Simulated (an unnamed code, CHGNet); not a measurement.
**Lattice parameter a of Mo₂N (I4₁/amd, No. 141, 6 atoms in the cell; start mp-27953) at several levels of theory**

No measured value is used here.

```tsv
level (code)	value (Å)
CHGNet-r²SCAN	4.416
LDA (unnamed code)	4.191
PBE (unnamed code)	4.254
PBE-D3(BJ) (unnamed code)	4.225
r²SCAN (unnamed code)	4.255
HSE06 (unnamed code)	4.213
r²SCAN0 (unnamed code)	4.221
```

The crystal itself was run without spin with LDA, PBE, PBE-D3(BJ), r²SCAN, HSE06, r²SCAN0; a magnetic state was not tried in these runs. CHGNet-r²SCAN, LDA, PBE, PBE-D3(BJ), r²SCAN, HSE06, r²SCAN0: the relaxation could not lower the start's symmetry, so the cell can be a saddle point above a distorted one. HSE06, r²SCAN0: the run has no spin polarisation, so it can have missed a magnetic state. Cutoffs and k meshes differ between the levels. The unnamed code's density-functional and Hartree–Fock values are scalar-relativistic unless marked +SOC, with PAW data made under PBE.

Machine-learned potentials (CHGNet-r²SCAN) are trained on DFT data: a solid inside that data is no test of them.

A start named mp-… is a Materials Project structure, which need not be a measured phase.

The unnamed code is an electronic-structure program.
